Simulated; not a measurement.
Antifluorite Li2S, treated with r²SCAN (plane waves, PAW).

Settings: plane-wave cutoff 600 eV, 10×10×10 k mesh, scalar-relativistic PAW data made under PBE.

Computed at the level's own relaxed cell.

Task: Estimate the Poisson ratio, Voigt–Reuss–Hill bulk modulus, elastic constant C44, elastic constant C11 and elastic constant C12 that the calculation returns.

Result: 
- Poisson ratio = 0.174
- Voigt–Reuss–Hill bulk modulus = 42.4 GPa
- elastic constant C44 = 35.8 GPa
- elastic constant C11 = 88.2 GPa
- elastic constant C12 = 19.5 GPa

Elastic constants are with the ions relaxed.

The computed numbers hold no vibrational or temperature effects.
